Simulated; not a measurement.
For PbS (Cmcm, No. 63; start mp-1018115; another space group than a measured phase of this formula), LDA (PAW) gives:

- volume per atom = 24.25 Å³/atom
- formation enthalpy = -0.522 eV/atom

Question: What does PBE-D4 (PAW) give for the same quantities?

Answer: 
- equilibrium volume per atom: 25.54 Å³/atom (goes up by 5.3 %)
- formation enthalpy: -0.570 eV/atom (moves by -0.048 eV/atom)

Changes are worked out from the printed values.

Unless a cell is named, each level is at its own relaxed cell (LDA 24.25, PBE-D4 25.54 Å³/atom).

Levels without +SOC leave out spin–orbit coupling, which shifts energies and cells of such heavy elements.

Caveats: the relaxation could not lower the start's symmetry, so the cell can be a saddle point above a distorted one (LDA, PBE-D4). In the PBE-D4 cell an interatomic distance lies near a switch of the dispersion term, which can move the relaxed cell. The program's density-functional and Hartree–Fock values are scalar-relativistic unless marked +SOC, with PAW data made under PBE.

A start named mp-… is a Materials Project structure, which can be a computed phase never made.
